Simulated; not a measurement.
Take SrCo2Ge2 (space group I4/mmm, No. 139; non-magnetic; a cell from a computed database, its experimental status unchecked) as the base.

```
SrCo2Ge2
1.0
   -1.98664     1.98664     5.35224
    1.98664    -1.98664     5.35224
    1.98664     1.98664    -5.35224
Sr Co Ge
1 2 2
Direct
  0.00000   0.00000   0.00000
  0.75000   0.25000   0.50000
  0.25000   0.75000   0.50000
  0.63919   0.63919   0.00000
  0.36081   0.36081   0.00000
```

Cartesian axes are those of the cell as printed.

Calculations: plane-wave PAW DFT at the PBEsol level (unnamed code 420 eV), without spin-orbit coupling.

Base values:

```
Property           Result
---------------  --------
Pressure          0.0 GPa
Volume per atom  16.90 Å³
```

It is then changed as follows: compressive biaxial strain of 3.99 % in the plane normal to [001], as in epitaxy on a mismatched substrate; the out-of-plane cell vector and the atoms relax.

### Question
How does this affect the energy relative to the base?

### Answer
The energy goes up by 29 meV/atom.

### Question
Predict the new pressure.

### Answer
The pressure (mean of the normal stresses, compression positive) goes from zero to 4.4 GPa.

### Question
What does the calculation give for the volume per atom after the change?

### Answer
The volume per atom shrinks by 0.36 Å³ (16.90 Å³ → 16.54 Å³).

Without a gap, meshes like the base's 16×16×16 leave anisotropic stresses uncertain by several tenths of a GPa, and small strain energies with them. No phonon test of stability was made. Seeded moments were not kept for the base. All final runs are without spin polarisation.
